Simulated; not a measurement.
An input (PBEsol+U (U_eff on d states: Mn 3.90 eV), no spin-orbit coupling):

Input:
```yaml
crystal:
  lattice:
    - [0, 2.2360638256, 2.2360638256]
    - [2.2360638256, 0, 2.2360638256]
    - [2.2360638256, 2.2360638256, 0]
  atoms:
    - { symbol: O, position: [0, 0, 0], spin: 0.2 }
    - { symbol: Mn, position: [0.5, 0.5, 0.5], spin: 4.7 }
basis: { ecutwfc: 420, ecutrho_ratio: 4, xc_grid: 2, fft_grid_basis: typed }
kpoints: { mp_grid: { grid: [13, 13, 13] } }
hamiltonian:
  xc: pbesol
  dispersion: none
  pseudopotentials: { kind: paw }
  hubbard:
    - { species: Mn, l: d, u_eff: 3.9 }
magnetization: { spin_polarized: true }
scf: { occupations: { method: fermi_dirac, width: 0.05 } }
output: { forces: true, stress: true }
```

Problem. Which symmetry and how many k-points will the program report, and about how many plane waves at Γ?

Solution. Space group Fm-3m (ITA 225) with 48 operations, k-points 84 of 2197, and 411 plane waves at Γ.

Other magnetic orders, which the real material may have, were not ruled out. Stability against distortions was not tested. The cell is MnO in the rock salt structure (space group Fm-3m, No. 225; ferromagnetic). In its common phase, real MnO is an antiferromagnetic insulator at low temperature.
